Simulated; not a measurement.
Subject: the energy of the reaction as written. Reaction: cell B + 4 C (graphite) → cell A. The sign is products less reactants.

Cell A: a stack of composition CuC4 built on C (graphite, P6₃/mmc) (0001), with 4 atoms on that crystal's sites, 5 atoms, hexagonal cell of 2.46 Å (5.3 Å²), symmetry P6/mmm within 0.02 Å, 6.6 Å thick under 13 Å of vacuum, in-plane vectors held at the crystal's, which may strain the added film; planes from bottom to top: C2 | Cu | C2, in three parts with no bond between them, 3.3 Å apart at the widest; spin state with PBE: run without spin, k-point mesh 21×21×1.
```
CuC4
1.0
    2.46499     0.00000     0.00000
   -1.23250     2.13474     0.00000
    0.00000     0.00000    19.65324
C Cu
4 1
Direct
  0.33333   0.66667   0.33315
  0.66667   0.33333   0.33315
  0.33333   0.66667   0.66685
  0.66667   0.33333   0.66685
  0.00000   0.00000   0.50000
```

Cell B: a sheet of composition Cu laid out as a (111) plane of Cu (fcc, Fm-3m), 1 atom, hexagonal cell of 2.52 Å (5.5 Å²), symmetry P6/mmm within 0.02 Å, 0.0 Å thick under 16 Å of vacuum, in-plane vectors held at the crystal's; planes from bottom to top: Cu; all atoms within 0.5 Å of the crystal's sites, in a cell too small to show a reconstruction; a model cell; spin state with PBE: run without spin, k-point mesh 22×22×1.
```
CELL_PARAMETERS angstrom
      2.51975     0.00000     0.00000
     -1.25988     2.18217     0.00000
      0.00000     0.00000    16.00000
ATOMIC_POSITIONS crystal
  Cu 0.00000 0.00000 0.50000
```

Reference: C (graphite, P6₃/mmc), 4 atoms in the cell, the relaxed perfect crystal repeated, atoms not moved again, k-point mesh 21×21×6 on the run's own vectors.

Plane-wave PAW calculations with the program, its default PAW set, cutoff 420 eV, 500 eV for r2SCAN. The structures are at rest with PBE+D3(BJ), within the held lattices; other levels are single points on them. Neutral cells; Fermi-Dirac smearing of at most 0.10 eV in the solids, energies taken to zero width. The lattices are those relaxed with PBE+D3(BJ) or held as stated, so at other levels the solids can be strained, which adds to the spread. A dispersion term (D3(BJ), or D4 for r2SCAN) was computed beside these levels and is taken off wherever the name lacks it. Static lattices, no vibrational contributions. The structures are the rest points that the relaxations reached, not proven lowest. The copper sheet's in-plane spacing goes from 2.52 Å in cell B to 2.46 Å in cell A, so the reaction energy holds that change of strain as well as the binding between the layers. No correction for cell size. The cells' k-point meshes differ in density, so the last digit is unsettled. Cell A has symmetry P6/mmm within 0.02 Å and got no random move, so less symmetric positions, which may lie lower, weren't tried. Cell B has symmetry P6/mmm within 0.02 Å and got no random move, so less symmetric positions, which may lie lower, weren't tried.

What value does r2SCAN+D4 give?

-0.09 eV, for cell B + 4 C (graphite) → cell A.

List the value at the remaining levels and say how far they part.


```json
[
 {"Method": "PBE", "value (eV)": "-0.05", "less r2SCAN+D4": "0.04"},
 {"Method": "PBE+D3(BJ)", "value (eV)": "-0.12", "less r2SCAN+D4": "-0.03"},
 {"Method": "r2SCAN", "value (eV)": "-0.09", "less r2SCAN+D4": "0.00"}
]
```

The levels shown span 0.07 eV, which is comparable with the reaction energy itself (-0.05 to -0.12 eV), but all of them give a negative sign.
